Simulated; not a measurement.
A computed series for VN: response to strain

The parent structure is VN in the rock salt structure (space group Fm-3m, No. 225; relaxed with 0.1 eV smearing).

```
VN
1.0
    0.00000     2.05910     2.05910
    2.05910     0.00000     2.05910
    2.05910     2.05910     0.00000
N V
1 1
Direct
  0.00000   0.00000   0.00000
  0.50000   0.50000   0.50000
```

Cartesian axes are those of the cell as printed.

Strains are applied to the cell and any free atomic positions relax; under stress the whole cell relaxes.

Level of theory: PBE, without spin-orbit coupling, earlier PAW set.

Notes on the quantities. energy relative to the base: free energy F.

| case | pressure | energy relative to the base | space group | shortest interatomic distance |
|---|---|---|---|---|
| base | 0.0 GPa | 0 meV/atom | Fm-3m (No. 225) | 2.059 Å |
| isotropic strain −1.30 % | ___ | ___ | Fm-3m (No. 225) | 2.032 Å |
| isotropic strain −1.28 % | 13.1 GPa | +13 meV/atom | Fm-3m (No. 225) | 2.033 Å |
| uniaxial strain ε_xx = −3.69 % | 13.9 GPa | +27 meV/atom | I4/mmm (No. 139) | 1.983 Å |
| uniaxial strain ε_yy = +2.55 % | -7.0 GPa | +9.7 meV/atom | I4/mmm (No. 139) | 2.059 Å |
| uniaxial strain ε_zz = −0.15 % | 0.5 GPa | 0.0 meV/atom | I4/mmm (No. 139) | 2.056 Å |
| tensor shear ε_xy = −1.48 % | 0.1 GPa | +3.0 meV/atom | Immm (No. 71) | 2.059 Å |
| tensor shear ε_xz = −1.95 % | 0.1 GPa | +5.1 meV/atom | Immm (No. 71) | 2.059 Å |
| tensor shear ε_yz = +3.35 % | 0.3 GPa | +15 meV/atom | Immm (No. 71) | 2.059 Å |
| uniaxial stress, 8 GPa tension along z | – | +3.7 meV/atom | I4/mmm (No. 139) | 2.052 Å |

**Question.** Complete the table.

**Answer.** 
- isotropic strain −1.30 %, pressure: 13.4 GPa
- isotropic strain −1.30 %, energy relative to the base: +14 meV/atom

Beyond what the load breaks, stability against distortions was not tested. Seeded moments were not kept for the base. The final runs are not spin-polarised.
